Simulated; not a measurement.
The parent structure is CsPbBr3 in the cubic perovskite structure (space group Pm-3m, No. 221; a = 6.003 Å).

(Cell as relaxed with PBE.)

Levels (PAW): PBE (420 eV, no spin-orbit coupling); r2SCAN (500 eV, no spin-orbit coupling).

Each level relaxes its own structure.

| base | PBE | r2SCAN |
|---|---|---|
| volume per atom | 43.26 Å³ | 41.87 Å³ |
| lattice parameter a | 600.3 pm | 593.8 pm |
| band gap | 1.78 eV | 2.03 eV |

The change: a fraction x = 0.5 of the Pb sites is given to Bi, ordered in a cell of 10 atoms (starting symmetry P4/mmm) and fully relaxed.

| quantity | PBE | r2SCAN |
|---|---|---|
| deviation of the volume from the linear (Vegard-type) interpolation | 0.0 % | +0.1 % |
| mixing energy (to 0.01 eV only: unlike meshes or grids) (against an end that may be hypothetical) | +0.02 eV/atom | +0.02 eV/atom |

The two agree on the mixing energy. Neither level is exact; r2SCAN is the comparison here, not a measurement.

These are small ordered cells, not random alloys; other orderings at the same x differ. Spin-orbit coupling, missing from the scalar runs, can matter with Pb. Stability against distortions was not tested. All final runs are without spin polarisation. An odd electron count without spin: Cs2BiPbBr6 and CsBiBr3. Many cubic perovskites are stable only at high temperature; tilts and polar distortions were not tested. This is not the structure that CsPbBr3 has at room temperature and ambient pressure.
